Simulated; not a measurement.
```xyz
30
Lattice="3.8474 0.0000 0.0000 -1.9237 3.3320 0.0000 0.0000 0.0000 47.2019" Properties=species:S:1:pos:R:3 pbc="T T T"
Zn     0.0000     0.0000     0.0015
S      0.0000     0.0000     2.3626
Zn     0.0000     4.4426     3.1496
S      0.0000     4.4426     5.5062
Zn     0.0000     2.2213     6.2923
S      0.0000     2.2213     8.6494
Zn     0.0000     0.0000     9.4404
S      0.0000     0.0000    11.8015
Zn     0.0000     2.2213    12.5882
S      0.0000     2.2213    14.9446
Zn     0.0000     4.4426    15.7355
S      0.0000     4.4426    18.0966
Zn     0.0000     2.2213    18.8835
S      0.0000     2.2213    21.2402
Zn     0.0000     0.0000    22.0263
S      0.0000     0.0000    24.3834
Zn     0.0000     4.4426    25.1743
S      0.0000     4.4426    27.5354
Zn     0.0000     0.0000    28.3221
S      0.0000     0.0000    30.6786
Zn     0.0000     2.2213    31.4695
S      0.0000     2.2213    33.8306
Zn     0.0000     0.0000    34.6175
S      0.0000     0.0000    36.9742
Zn     0.0000     4.4426    37.7602
S      0.0000     4.4426    40.1173
Zn     0.0000     2.2213    40.9083
S      0.0000     2.2213    43.2694
Zn     0.0000     4.4426    44.0561
S      0.0000     4.4426    46.4125
```

Method: PBE (plane waves to 420 eV, PAW). Scalar-relativistic, without spin–orbit coupling; PBE gaps are too small against experiment. Its k-point mesh 9×9×1, Fermi–Dirac width 0.01 eV.

Problem. Which polytype is this, and how does it compare with the cubic form?

Solution. ZnS 15R (hcchc), stacking ACBABCBACABACBC, hexagonality 40 %, space group R3m (a stacking that need not occur in nature); +1.1 meV/atom against 3C, layer spacing over a = 0.8179 (ideal 0.8165).
